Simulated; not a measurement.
# Short convergence ladders for LaC2 (Immm, 3 atoms in the cell)

```
CELL_PARAMETERS angstrom
     -2.00510     2.44235     2.72873
      2.00510    -2.44235     2.72873
      2.00510     2.44235    -2.72873
ATOMIC_POSITIONS crystal
  La 0.00000 0.00000 0.00000
  C  0.63322 0.50000 0.13322
  C  0.36678 0.50000 0.86678
```

Base method: LDA (PW92), default PAW files made with PBE (plane waves).

Base settings: basis.ecutwfc = 420 eV; kpoints.mp_grid.grid = 11 11 11; hamiltonian.xc = lda; hamiltonian.pseudopotentials = {kind: paw} (the program's default PAW files); scf.occupations.method = gaussian; scf.occupations.width = 0.1 eV.

Core times come from one kind of shared machine, to one figure; runs under 30 s give none.

**Zone-centre phonons against the cutoff**

In this ladder: phonons.method = dfpt.

The mesh stays at the base's, so the ladder's end is converged at best in this setting alone.

Frequencies are those of the unrelaxed cell, without the LO-TO term of polar crystals.

Only quantities that move along the ladder and can be compared are tabulated.

| basis.ecutwfc | highest zone-centre frequency (cm⁻¹) | lowest optical frequency (cm⁻¹) | core time / last (rough) |
|---|---|---|---|
| 210 eV | 1459.5 | 274.6 | 0.3 |
| 250 eV | 1560.7 | 270.0 | 0.3 |
| 295 eV | 1603.2 | 260.0 | 0.3 |
| 355 eV | 1606.8 | 256.4 | 0.6 |
| 420 eV | 1602.9 | 256.5 | 0.6 |
| 630 eV | 1602.2 | 256.7 | 1 |

Coarsest basis.ecutwfc that holds the lowest optical frequency within 2 cm⁻¹ of the last step, with all finer ones: 355 eV; the step before is off by 3.3 cm⁻¹.

Coarsest basis.ecutwfc that holds the highest zone-centre frequency within 5 cm⁻¹ of the last step, with all finer ones: 295 eV, at about 0.3 of the last step's time; the step before is off by 42 cm⁻¹.

**Zone-centre phonons against the mesh**

In this ladder: phonons.method = dfpt.

Frequencies are those of the unrelaxed cell, without the LO-TO term of polar crystals.

Only quantities that move along the ladder and can be compared are tabulated.

```csv
kpoints.mp_grid.grid,highest zone-centre frequency (cm⁻¹),lowest optical frequency (cm⁻¹),core time / last (rough)
3 3 3,1588.3,255.0,–
5 5 5,1608.0,256.6,–
8 8 8,1602.7,248.8,–
13 13 13,1600.4,257.8,0.06
19 19 19,1602.7,257.9,0.5
24 24 24,1602.1,258.3,1
```

Coarsest kpoints.mp_grid.grid that holds the highest zone-centre frequency within 2 cm⁻¹ of the last step, with all finer ones: 8 8 8; the step before is off by 5.9 cm⁻¹.

Coarsest kpoints.mp_grid.grid that holds the lowest optical frequency within 2 cm⁻¹ of the last step, with all finer ones: 13 13 13, at about 0.06 of the last step's time; the step before is off by 9.5 cm⁻¹.

**The force threshold of a relaxation**

On LaC2 (Imm2, 3 atoms in the cell): one atom moved by 0.15 angstrom.

In this ladder: relax = atoms.

The mesh stays at the base's, so the ladder's end is converged at best in this setting alone.

Only quantities that move along the ladder and can be compared are tabulated.

| relax.f_tol | largest force left (eV/Å) | relaxation steps | core time / last (rough) |
|---|---|---|---|
| 0.2 eV/Å | 0.0418 | 4 | 0.4 |
| 0.05 eV/Å | 0.0133 | 4 | 0.3 |
| 0.02 eV/Å | 0.0130 | 4 | 0.4 |
| 0.005 eV/Å | 0.0002 | 7 | 0.8 |
| 0.001 eV/Å | 0.0001 | 8 | 1 |

Coarsest relax.f_tol that holds the largest force left within 0.02 eV/Å of the last step, with all finer ones: 0.05 eV/Å, at about 0.3 of the last step's time; the step before is off by 0.042 eV/Å.

On the base run: the starting cell comes from a database of computed structures (which also holds hypothetical and non-ambient phases and stackings), without a prior relaxation at this level. This orthorhombic Immm cell is not the ambient phase of LaC2, which is tetragonal (I4/mmm, CaC2 type), so its frequencies are not those of the ambient phase. Its lattice was rescaled by up to half a per cent. In the base run, with a pressure of about -7 GPa the cell is away from its equilibrium volume at this level.

Keys are those of the program.
